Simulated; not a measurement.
## Band edges of wurtzite ZnS (P6_3mc) under uniaxial stress along c

Cell and atoms are relaxed with PBEsol to each stress (compression positive); bands and masses by PBE with spin-orbit coupling, rigid bands (plane waves, PAW). Strains are changes of length against the unloaded cell.

ZnS has the hexagonal space group P6₃mc (No. 186), the wurtzite structure, Pearson symbol hP4. Conventional cell: a = b = 3.782 Å, c = 6.208 Å, α = β = 90.00°, γ = 120.00°. Zn on 2b is coordinated by 4 S at 2.319–2.323 Å (tetrahedral). S on 2b sees 4 Zn at 2.319–2.323 Å (tetrahedral). (Neighbours: up to the widest gap in distance over summed covalent radii, below 1.35, at either atom; cation-cation and far metal-metal contacts left out.)

| stress (GPa) | strain c (%) | strain basal x (%) | gap (eV) | mₑ* c | mₑ* basal x | mₕ* c | mₕ* basal x |
|---|---|---|---|---|---|---|---|
| -4.00 | 3.18 | -0.74 | 2.053 | 0.154 | 0.21 | 1.69 | 0.96 |
| -2.00 | 1.58 | -0.38 | 2.172 | 0.164 | 0.21 | 1.63 | 0.98 |
| -1.00 | 0.79 | -0.19 | 2.227 | 0.169 | 0.20 | 1.60 | 1.00 |
| 0 | 0 | 0 | 2.275 | 0.174 | 0.20 | 1.54 | 1.04 |
| 1.00 | -0.79 | 0.20 | 2.322 | 0.179 | 0.20 | 1.39 | 1.13 |
| 2.00 | -1.57 | 0.41 | 2.355 | 0.184 | 0.199 | 1.03 | 1.24 |
| 4.00 | -3.16 | 0.83 | 2.356 | 0.193 | 0.196 | 0.39 | 1.38 |

c is the direction of the load; basal y strains as basal x. Masses are conductivity masses at 300 K in electron masses.

Q: From the two loads next to zero, find the Young modulus and the ratio of transverse to axial strain.

A: Between -1.00 and 1.00 GPa the strain along c changes by -1.58 % and that along basal x by 0.39 %. The modulus is 2.00/0.0158 = 127 GPa and the ratio of the strains 0.25 (PBEsol, atoms relaxed).

Q: How fast does the gap move on either side of zero load?

A: Under tension, (2.227 − 2.275) eV over -1.00 GPa = 48 meV/GPa, or about -6.1 eV per unit strain; under compression, (2.322 − 2.275) eV over 1.00 GPa = 47 meV/GPa, or about -5.9 eV per unit strain. The two slopes part by 1 meV/GPa; gaps are resolved to about 0.01 eV, which allows 20 meV/GPa, so these rows don't tell them apart.

Masses are those of dilute carriers in rigid bands with one relaxation time, without polarons. Third decimals of gaps are kept for the arithmetic. Every relaxation keeps the wurtzite phase (space group P6_3mc under this load), so a transition, a distortion that breaks the symmetry or fracture can't show.

ZnS (P6_3mc) is not the form stable at room temperature and pressure; it is a metastable, high-pressure, high- or low-temperature or hypothetical form.
